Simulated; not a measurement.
# MoP (1 0 0) on alpha cristobalite (1 1 0) (film strained to the substrate, started from cuts of the bulks and a machine-learned relaxation; slabs Si14O28 and Mo20P20, which can lie off the formulas)

A periodic stack without vacuum, MoP (1 0 0) on alpha cristobalite (1 1 0) (film strained to the substrate, started from cuts of the bulks and a machine-learned relaxation; slabs Si14O28 and Mo20P20, which can lie off the formulas): substrate slab Si14O28, film Mo20P20, surface cells [[0, 1], [-1, 0]] and [[-2, 1], [-1, -2]], film strained by -1.3 and -0.1 %, outermost planes OSi/OSi and Mo/P as cut, which need not be the usual terminations and can put a slab off its formula.

The start was prepared with a machine-learned potential, and the result is one local minimum, with the in-plane cell held and forces under 0.04 eV/Å; the film can end far from its bulk form.

These are PBE (plane waves to 420 eV, PAW) values and carry that method's errors. No spin–orbit coupling; the runs are not spin-polarised; PBE gaps are too small against experiment. Its k-point mesh 4×4×1, Fermi–Dirac width 0.05 eV.

The interface area is 51.0 Å² and the period comes out as 24.83 Å. The heights between the nearest atoms of the two slabs at the two interfaces is 1.44 and 1.52 Å, the Mo–O contacts across the interfaces within 1.22 times the sum of covalent radii is 3, mean 2.15 Å and the P–Si contacts across the interfaces within 1.22 times the sum of covalent radii comes out as 2, mean 2.32 Å. The O–P contacts across the interfaces within 1.22 times the sum of covalent radii comes out as 2, mean 1.66 Å and the Mo–Si contacts across the interfaces within 1.22 times the sum of covalent radii is 2, mean 2.77 Å.

```
CELL_PARAMETERS angstrom
      7.18772     0.00046     0.11024
      0.00010     7.09875    -0.04374
      2.79145     0.42927    24.86890
ATOMIC_POSITIONS crystal
  Si 0.18573 0.75624 0.12722
  Si 0.58491 0.25655 0.13026
  Si 0.91603 0.50182 0.06942
  Si 0.42735 0.00988 0.04158
  O  0.03395 0.92231 0.14372
  O  0.07429 0.57947 0.10443
  O  0.73312 0.42239 0.10752
  O  0.84500 0.67696 0.03281
  O  0.46124 0.18028 0.08445
  O  0.35837 0.83382 0.08383
  O  0.70232 0.08505 0.15372
  O  0.01298 0.32729 0.03251
  Si 0.61488 0.76052 0.27441
  Si 0.03099 0.25384 0.27374
  Si 0.34460 0.51196 0.21543
  Si 0.86480 0.00158 0.18707
  O  0.48020 0.93661 0.29536
  O  0.49665 0.58946 0.25250
  O  0.16327 0.43352 0.25456
  O  0.27852 0.68578 0.17972
  O  0.95254 0.16370 0.22165
  O  0.77493 0.83284 0.22678
  O  0.14907 0.10225 0.30467
  O  0.43728 0.34206 0.17827
  Si 0.06540 0.70129 0.41257
  Si 0.49197 0.22012 0.42378
  Si 0.76902 0.48775 0.35556
  Si 0.29532 0.98912 0.33734
  O  0.94853 0.86442 0.44671
  O  0.92696 0.54141 0.39373
  O  0.58269 0.40641 0.39226
  O  0.71640 0.67871 0.32432
  O  0.35540 0.11474 0.38653
  O  0.19416 0.79539 0.36108
  O  0.65755 0.08354 0.43945
  O  0.84959 0.32431 0.31391
  Si 0.23542 0.47167 0.50246
  Si 0.76251 0.95561 0.48142
  O  0.20787 0.58833 0.44748
  O  0.84650 0.09008 0.52681
  O  0.62111 0.79095 0.50812
  O  0.36535 0.28542 0.48087
  Mo 0.73340 0.30623 0.58985
  Mo 0.92263 0.92179 0.59290
  Mo 0.32748 0.13188 0.59134
  Mo 0.52828 0.72857 0.58496
  Mo 0.12573 0.52701 0.59451
  P  0.60225 0.01489 0.62457
  P  0.80483 0.61572 0.61997
  P  0.21920 0.83075 0.62100
  P  0.42478 0.42546 0.62175
  P  0.01784 0.22218 0.62389
  Mo 0.87364 0.41526 0.69821
  Mo 0.07882 0.01623 0.69808
  Mo 0.47899 0.21812 0.69806
  Mo 0.67694 0.81486 0.69799
  Mo 0.28092 0.61841 0.69828
  P  0.76088 0.11413 0.73726
  P  0.96150 0.71311 0.73632
  P  0.36108 0.91558 0.73761
  P  0.55929 0.51623 0.73752
  P  0.16035 0.31701 0.73686
  Mo 0.02735 0.51259 0.81295
  Mo 0.22735 0.11360 0.81323
  Mo 0.62684 0.31210 0.81292
  Mo 0.82726 0.91110 0.81279
  Mo 0.42737 0.71293 0.81324
  P  0.91022 0.20886 0.85114
  P  0.11017 0.81274 0.85120
  P  0.51072 0.01120 0.85104
  P  0.71209 0.60957 0.85069
  P  0.30923 0.41241 0.85088
  Mo 0.18413 0.61190 0.92450
  Mo 0.38083 0.21388 0.92498
  Mo 0.77165 0.40452 0.92440
  Mo 0.97758 0.00793 0.92677
  Mo 0.57546 0.80285 0.92497
  P  0.05671 0.31174 0.96609
  P  0.26322 0.92276 0.97115
  P  0.65317 0.09001 0.97096
  P  0.86257 0.70122 0.96637
  P  0.45830 0.50683 0.96883
```
